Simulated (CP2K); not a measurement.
Input and output of a self-consistent single point for CaHCl (P4/nmm, 6 atoms in the cell) (CP2K).

Method: PBEsol, GPW, DZVP-MOLOPT-SR-GTH basis, GTH-PBE potentials (GTH_POTENTIALS) run with CP2K 2026.2.

```yaml
crystal:
  lattice:
    - [3.84400, 0.00000, 0.00000]
    - [0.00000, 3.84400, 0.00000]
    - [0.00000, 0.00000, 6.83700]
  atoms:
    - { symbol: Cl, position: [0.50000, 0.00000, 0.64950] }
    - { symbol: Cl, position: [0.00000, 0.50000, 0.35050] }
    - { symbol: H, position: [0.00000, 0.00000, 0.00000] }
    - { symbol: H, position: [0.50000, 0.50000, 0.00000] }
    - { symbol: Ca, position: [0.50000, 0.00000, 0.19490] }
    - { symbol: Ca, position: [0.00000, 0.50000, 0.80510] }
```

Reference input (self-consistent single point, DFT PBEsol, GPW, DZVP-MOLOPT-SR-GTH basis, GTH-PBE potentials (GTH_POTENTIALS)): CUTOFF = 500 Ry; REL_CUTOFF = 40 Ry; SMEAR/METHOD = FERMI_DIRAC; ELECTRONIC_TEMPERATURE = 1578.21 K; KPOINTS/SCHEME = MONKHORST-PACK 6 6 4; GAMMA_CENTERED = T; XC_FUNCTIONAL = PBE:PBESOL; Cl/BASIS_SET = DZVP-MOLOPT-SR-GTH; Cl/POTENTIAL = GTH-PBE-q7; H/BASIS_SET = DZVP-MOLOPT-SR-GTH; H/POTENTIAL = GTH-PBE-q1; Ca/BASIS_SET = DZVP-MOLOPT-SR-GTH. This run's input differs from it in these lines:

```diff
@@ -40,4 +40,3 @@
     &KPOINTS
-      SCHEME MONKHORST-PACK 6 6 4
-      GAMMA_CENTERED T
+      SCHEME MACDONALD 6 6 4 0.08333333333 0.08333333333 0
     &END KPOINTS
```

The program printed (abridged):

```
 SCF WAVEFUNCTION OPTIMIZATION

  Step     Update method      Time    Convergence         Total energy    Change
     1 NoMix/Diag. 0.20E+00      -     1.86203359      -104.6643946191 -1.05E+02
     2 Broy./Diag. 0.20E+00      -     0.00668689      -104.1290093286  5.35E-01
     3 Broy./Diag. 0.20E+00      -     0.02380294      -104.3958280143 -2.67E-01
     4 Broy./Diag. 0.20E+00      -     0.00287768      -104.6311765281 -2.35E-01
     5 Broy./Diag. 0.20E+00      -     0.00618936      -104.6218278372  9.35E-03
     6 Broy./Diag. 0.20E+00      -     0.00214490      -104.6090799182  1.27E-02
   [... 5 lines left out ...]
    12 Broy./Diag. 0.20E+00      -     0.00000450      -104.6119574772 -1.16E-04
    13 Broy./Diag. 0.20E+00      -     0.00000130      -104.6120227807 -6.53E-05
    14 Broy./Diag. 0.20E+00      -     0.00000114      -104.6120351790 -1.24E-05
    15 Broy./Diag. 0.20E+00      -     0.00000025      -104.6120347085  4.71E-07
  *** SCF run converged in    15 steps ***

  Overlap energy of the core charge distribution:               0.00000000000000
  Self energy of the core charge distribution:               -214.91247929394663
  Core Hamiltonian energy:                                     50.35638199534716
  Hartree energy:                                              76.62261992313809
  Exchange-correlation energy:                                -16.67855731583383
  Electronic entropic energy:                                  -0.00000001719222
  Fermi energy:                                                 0.21712648267173

  Total energy:                                              -104.61203470848756
  Total energy (extrapolated to T->0):                       -104.61203469989144

                     Mulliken Population Analysis

   [... lines left out ...]

 STRESS| Analytical stress tensor [bar]
 STRESS|                        x                   y                   z
 STRESS|      x       -2.42751968731E+04   6.98945477030E-06   6.16598406957E-08
 STRESS|      y        6.98945477030E-06  -2.42751955746E+04   6.10103320338E-08
 STRESS|      z        6.16598406957E-08   6.10103320338E-08  -1.83489083324E+04
 STRESS| 1/3 Trace                                            -2.22997669267E+04
```

The run converged in 15 iterations. Against the reference run the free energy hardly moves (within 1 meV/atom), the pressure stays at -2.23 GPa, the largest force stays at 0.069 eV/Å and the gap on the mesh goes from 3.714 to 3.767 eV.

The starting cell comes from a database of published, mostly measured structures (it also holds non-ambient and calculated ones), without a prior relaxation at this level. Values carry the incompleteness of an atom-centred basis. The potentials were made for another functional than the one used.

Cost on one core of a shared machine: roughly 40 s.
